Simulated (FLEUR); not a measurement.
Several settings converged on K (Im-3m, 1 atom in the cell)

```
K
1.0
   -2.65320     2.65320     2.65320
    2.65320    -2.65320     2.65320
    2.65320     2.65320    -2.65320
K
1
Direct
  0.00000   0.00000   0.00000
```

Base method: PBE, all-electron FLAPW (FLEUR), scalar-relativistic valence.

Base settings: Kmax = 3.8 1/bohr; GmaxXC = 15.2 1/bohr; xcFunctional = pbe; jspins = 1; l_soc = F; mode = hist; fermiSmearingEnergy = 0.00367493 Htr; mesh (inpgen div1-3) = 4 4 4; inpgen gamma flag = true; Gmax = 15.2 1/bohr.

**The k-point mesh at a smearing width of 0.3 eV**

In this ladder: fermiSmearingEnergy = 0.0110248 Htr. Moved along: kpt_gamma.

Only quantities that move along the ladder and can be compared are tabulated.

| kpt_div | free energy less the last step's (meV/atom) |
|---|---|
| 3 3 3 | -45.68 |
| 4 4 4 | 9.79 |
| 5 5 5 | -2.24 |
| 6 6 6 | 0.71 |
| 8 8 8 | 0.08 |
| 10 10 10 | 0.01 |
| 12 12 12 | 0.00 |
| 14 14 14 | 0.00 |
| 17 17 17 | 0.00 |

Coarsest kpt_div that holds the free energy within 5 meV/atom of the last step, with all finer ones: 5 5 5; the step before is off by 9.8 meV/atom.

**The width of Gaussian smearing**

In this ladder: mode = gauss; kpt_div = 7 7 7; kpt_gamma = false.

Narrow widths need finer meshes than wide ones, so the last steps can hold mesh noise.

Only quantities that move along the ladder and can be compared are tabulated; pressure and forces are left out, as mesh noise rules them at narrow widths.

```csv
fermiSmearingEnergy,total energy (no entropy term) less the last step's (meV/atom)
0.0367493 Htr,191.75
0.0183747 Htr,45.62
0.0110248 Htr,13.86
0.00734986 Htr,6.26
0.00367493 Htr,0.80
0.00183747 Htr,0.00
```

Widest fermiSmearingEnergy that holds the total energy (no entropy term) within 2 meV/atom of the last step, with all finer ones: 0.00367493 Htr; the step before is off by 6.3 meV/atom.

On the base run: the starting cell has typed, rounded lattice constants, without a prior relaxation at this level. Its lattice was rescaled by up to half a per cent. Values depend on the basis (sphere radii, cutoffs, local orbitals), which need not be converged.

Left out of this page: 2 runs of the series outside the window shown, repeating another row's setting, or not comparable.
